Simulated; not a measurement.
The parent structure is P in the black-P type structure (space group Cmce, No. 64; a = 3.3499 Å, b = 9.8982 Å, c = 3.8267 Å).

The values are results of DFT with PBEsol-D3(BJ), PAW potentials and a 420 eV plane-wave cutoff, no SOC, not measurements. This level pulls the layers too close together and closes the gap; real black phosphorus is a semiconductor at ambient pressure.

One change was made to it. Results:

```csv
quantity,base,after
density,3.24 g/cm³,3.15 g/cm³
band gap,zero,zero
shortest interatomic distance,2.234 Å,2.233 Å
```

Question: Which change produced these results?
A. P = −1 GPa
B. P = 60 GPa
C. P = 45 GPa

Answer: A, P = −1 GPa. For comparison, the density in the other runs: P = 45 GPa gives 4.74 g/cm³; P = 60 GPa gives 5.01 g/cm³. Both of these runs ended in a different structure of higher symmetry (Fmmm), no longer the black-P type.

Relaxations can't break the symmetry they start with, and stability was not tested. The cell may lie outside the range where this phase exists.
